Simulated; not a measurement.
The reference is CsSnI3 in the cubic perovskite structure (space group Pm-3m, No. 221; a = 6.031 Å). Axes: x, y, z lie along the cube axes.

Level of theory: LDA/PAW, spin-orbit coupling left out.

For the base:

| Item | Value |
|---|---|
| Shortest interatomic distance | 3.015 Å |
| Pressure | 0.0 GPa |

The change: uniaxial strain ε_zz = −1.80 %, all other strain components held at zero; the atoms relax in the strained cell.

**Question.** Predict the new energy relative to the base, shortest interatomic distance and pressure.

**Answer.** The energy grows by 2.5 meV/atom; the shortest interatomic distance drops by 0.054 Å to 2.961 Å; the pressure (mean of the normal stresses, compression positive) goes from zero to 0.4 GPa.

Stability against distortions was not tested. The final runs are not spin-polarised. Many cubic perovskites are stable only at high temperature; tilts and polar distortions were not tested.
